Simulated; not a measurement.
**A constructed model of the (111) surface of fcc Ir, a pseudomorphic layer of In in the host's stacking (bottom of the slab: a bare face, its two planes held)**

Calculation: PBE (plane waves to 420 eV, PAW).

Model: 7-atom slab, 13.7 Å thick at the start with caps and adatoms (thin: gaps and levels are the slab's own), 16x16x1 mesh, Fermi-Dirac 0.1 eV, dipole correction, 2 atoms held, the rest relaxed; held to the start's symmetry, so lower structures may exist; no spin, no spin-orbit, no U. In PBE it is, or lies within 0.01 eV a 1x1 cell of, the lowest of the 2 structures of its composition computed so far; subsurface sites and larger cells were not tried.

The work function of the top face is 3.65 eV. The energy released by relaxation comes out as 0.008 eV and the cost is very roughly 90 core-seconds.
